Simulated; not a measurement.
A calculation on SbO₂ (C2/c, No. 15, 12 atoms in the cell; start mp-1819; this is the measured β-Sb₂O₄ phase, clinocervantite; the α phase, cervantite, is orthorhombic) returned equilibrium volume per atom 13.52 Å³/atom, formation enthalpy -1.307 eV/atom.

### Question
Which level of theory produced these numbers?
(A) PBE
(B) LDA
(C) PBE-D4
(D) PBEsol

### Answer
A, PBE

The others give: LDA 12.37 Å³/atom, -1.662 eV/atom; PBEsol 12.80 Å³/atom, -1.412 eV/atom; PBE-D4 12.92 Å³/atom, -1.425 eV/atom.

Unless a cell is named, each level is at its own relaxed cell (LDA 12.37, PBE 13.52, PBE-D4 12.92, PBEsol 12.80 Å³/atom).

Caveats: the relaxation could not lower the start's symmetry, so the cell can be a saddle point above a distorted one (LDA, PBEsol, PBE-D4, PBE). The program's density-functional and Hartree–Fock values are scalar-relativistic unless marked +SOC, with PAW data made under PBE.

A start named mp-… is a Materials Project structure, which need not be a measured phase.
